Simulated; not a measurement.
Start from a 20-atom supercell of KTaO3 in the cubic perovskite structure (space group Pm-3m, No. 221; a = 3.985 Å) at its relaxed geometry.

The values are results of plane-wave PAW DFT at the PBEsol level (unnamed code 420 eV), spin-orbit coupling left out, not measurements.

Base values:

The pressure is 0.0 GPa, the mean distance from the defect site to its nearest host atoms is 2.82 Å and the gap of the supercell is 2.14 eV.

One thing is altered: one K atom is replaced by Na, atoms relaxed at fixed cell, starting from a slightly rattled geometry.

**Question.** What does the calculation give for the pressure, total moment of the cell, largest displacement of a host atom from its site in the perfect cell, mean distance from the defect site to its nearest host atoms and gap of the supercell after the change?

**Answer.** The pressure goes from zero to -1.5 GPa; the total moment of the cell is 0.0 μB; the largest displacement of a host atom from its site in the perfect cell is 0.02 Å; the mean distance from the defect site to its nearest host atoms hardly moves (2.82 Å against 2.81 Å); the gap of the supercell grows by 0.028 eV (2.14 eV → 2.16 eV).

The magnetic state is the one reached from the starting moments; the real material's order can differ, and small cells can't hold many antiferromagnetic ones. In so small a cell the defect repeats every few ångströms: this is an ordered compound, not a dilute defect. Spin-orbit coupling, missing from the scalar runs, can matter with Ta. Seeded moments were not kept for Na on a K site. The defect cell is spin-polarised and ends with 0.0 μB.
